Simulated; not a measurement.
System: GdRu2 (within 0.1 Å of Fd-3m, No. 227; cell taken from a computed entry). Method: r²SCAN (plane waves, PAW).

Settings: plane-wave cutoff 500 eV, 14×14×14 k mesh, Fermi–Dirac smearing 0.1 eV, spin-polarised with the two Gd moments of the cell antiparallel, scalar-relativistic PAW data made under PBE.

Computed at the level's own relaxed cell.

Problem. What does this level give for the equilibrium volume per atom?

Solution. 
* **equilibrium volume per atom**: 17.85 Å³/atom

Note: the antiparallel order of the Gd moments was assumed, not searched for or taken from measurement, and a ferromagnetic state was not compared; the 4f shell is treated without U or exact exchange, so its levels and filling can be wrong.

Spin–orbit coupling is not included.

The computed numbers hold no vibrational or temperature effects.

Cost on a shared machine: roughly 4 core-hours.
